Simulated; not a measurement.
Reference: BP (F-43m), r2SCAN with spin-orbit coupling, rigid bands (plane waves, PAW); axes and stresses refer to this cell.

```xyz
2
Lattice="0.0000 2.2683 2.2683 2.2683 0.0000 2.2683 2.2683 2.2683 0.0000" Properties=species:S:1:pos:R:3 pbc="T T T"
B      0.0000     0.0000     0.0000
P      1.1341     1.1341     1.1341
```

* **Seebeck coefficient, p-type 1e19 cm⁻³**: 317 μV/K
* **Seebeck coefficient, n-type 1e19 cm⁻³**: -335 μV/K
* **electron conductivity mass**: 0.32 mₑ

Problem. Change: uniaxial stress along [110] of -2 GPa (compression positive). What happens to Seebeck coefficient, p-type 1e19 cm⁻³, Seebeck coefficient, n-type 1e19 cm⁻³, electron conductivity mass?

Solution. Seebeck coefficient, p-type 1e19 cm⁻³ falls to 306 μV/K; Seebeck coefficient, n-type 1e19 cm⁻³ shrinks in size to -319 μV/K; electron conductivity mass moves little, to 0.32 mₑ.

Masses are for dilute carriers at 300 K, harmonic means over directions unless an axis is named. Seebeck coefficients are means over directions, which differ under uniaxial stress (n-type here: -294 μV/K along the cubic x and y axes), for the stated density at 300 K, with one relaxation time for all states and whether or not that doping can be reached. Stresses and pressures are the targets of the relaxation.  The structure type is held under load, also where the real crystal would transform.
